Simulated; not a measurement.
# Effect of tensor shear ε_xy = +0.86 % on BeSe

Take BeSe in the zinc blende structure (space group F-43m, No. 216; a = 5.1776 Å) as the base. Axes: x, y, z lie along the cube axes.

Perturbation: tensor shear ε_xy = +0.86 % (engineering shear γ = 0.0172); the atoms relax in the strained cell.

All numbers come from plane-wave PAW DFT at the PBE level (unnamed code 420 eV), no spin-orbit coupling. Settings: 11×11×11 k-points, 0.05 eV Fermi–Dirac smearing.

```tsv
quantity	base	changed	shift
volume per atom	17.35 Å³	17.35 Å³	0.00 Å³
space group	F-43m (No. 216)	Imm2 (No. 44)	–
energy relative to the base (free energy F)	0 meV/atom	+1.1 meV/atom	+1.1 meV/atom
pressure (mean of the normal stresses, compression positive)	0.01 GPa	0.02 GPa	+0.01 GPa
band gap	2.67 eV	2.60 eV	-0.07 eV
gap character	–	indirect, Γ → X	–
smallest direct gap	4.22 eV	4.14 eV	-0.089 eV
valence-band top at Γ (three highest levels, from the VBM)	0.00, 0.00, 0.00 eV	0.00, -0.07, -0.12 eV	–
stress (xx, yy, zz, yz, xz, xy; compression positive)	–	(0.03, 0.03, 0.01, 0.00, 0.00, -1.14) GPa	–
```

Stability against distortions was not tested. Labels are those of the standard path for the cell's own space group.
